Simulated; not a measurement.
Start from Nb in the bcc (W type) structure (space group Im-3m, No. 229; a = 3.271 Å).

Computed with PBEsol, no SOC.

Before the change:

| Property | Result |
|---|---|
| Volume per atom | 17.50 Å³ |

One thing is altered: every Nb is replaced by Zr; the structure is relaxed again.

Question: What happens to the volume per atom?

Answer: The volume per atom grows by 4.31 Å³, from 17.50 Å³ to 21.81 Å³.

Whether these cells are dynamically stable was not tested. All final runs are without spin polarisation. This is not the structure that Zr has at room temperature and ambient pressure.
